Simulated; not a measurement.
Results of LDA (PAW) for IrMn (P4/mmm, No. 123, 2 atoms in the cell; start mp-2728).

Numerical settings: plane-wave cutoff 520 eV, 20×20×16 k mesh (along the axes of the cell as run), Fermi–Dirac smearing 0.05 eV, spin-polarised with all Mn moments parallel (the 2-atom cell allows no antiferromagnetic order among the Mn atoms; about 0.8 μB per Mn at the end), scalar-relativistic PAW data made under PBE.

Cell (relaxed at this level):

```cif
data_IrMn
_chemical_formula_sum 'Mn1 Ir1'
_space_group_name_H-M_alt 'P4/mmm'
_space_group_IT_number 123
_space_group_name_Hall '-P 4 2'
_cell_length_a 2.60071
_cell_length_b 2.60071
_cell_length_c 3.58093
_cell_angle_alpha 90.000
_cell_angle_beta 90.000
_cell_angle_gamma 90.000
loop_
_atom_site_label
_atom_site_type_symbol
_atom_site_symmetry_multiplicity
_atom_site_Wyckoff_symbol
_atom_site_fract_x
_atom_site_fract_y
_atom_site_fract_z
_atom_site_occupancy
Mn1 Mn 1 d 0.50000 0.50000 0.50000 1
Ir1 Ir 1 a 0.00000 0.00000 0.00000 1
```

### Question
Predict the bulk modulus.

### Answer

* **bulk modulus**: 335 GPa

The run finds no gap.

Note: the parallel order of the Mn moments was assumed, whereas real IrMn of this structure is antiferromagnetic, so the bulk modulus belongs to the assumed order and not to the ground state; the bulk modulus is −V dP/dV from two relaxed cells at ±2 % in volume; the relaxation could not lower the start's symmetry, so the cell can be a saddle point above a distorted one.

Spin–orbit coupling is not included.

The first relaxation alone, without the two strained cells, took very roughly 3 core-minutes.

A start named mp-… is a Materials Project structure, which need not be a measured phase.
